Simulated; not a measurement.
Results of revPBE (plane waves, PAW) for L1₂ (Cu3Au-type) Pt₃Co.

Run with plane-wave cutoff 520 eV, 14×14×14 k mesh, Fermi–Dirac smearing 0.05 eV, spin-polarised with parallel moments, scalar-relativistic PAW data made under PBE.

Response to compression and expansion:

```json
[
 {"V (Å³/atom)": "13.983", "P (GPa)": "15.58", "moment (μB per cell of 4 atoms)": "2.78"},
 {"V (Å³/atom)": "14.280", "P (GPa)": "9.72", "moment (μB per cell of 4 atoms)": "2.85"},
 {"V (Å³/atom)": "14.578", "P (GPa)": "4.56", "moment (μB per cell of 4 atoms)": "2.91"},
 {"V (Å³/atom)": "14.875", "P (GPa)": "0.01", "moment (μB per cell of 4 atoms)": "2.97"},
 {"V (Å³/atom)": "15.173", "P (GPa)": "-4.00", "moment (μB per cell of 4 atoms)": "3.03"},
 {"V (Å³/atom)": "15.470", "P (GPa)": "-7.54", "moment (μB per cell of 4 atoms)": "3.07"},
 {"V (Å³/atom)": "15.768", "P (GPa)": "-10.65", "moment (μB per cell of 4 atoms)": "3.11"}
]
```
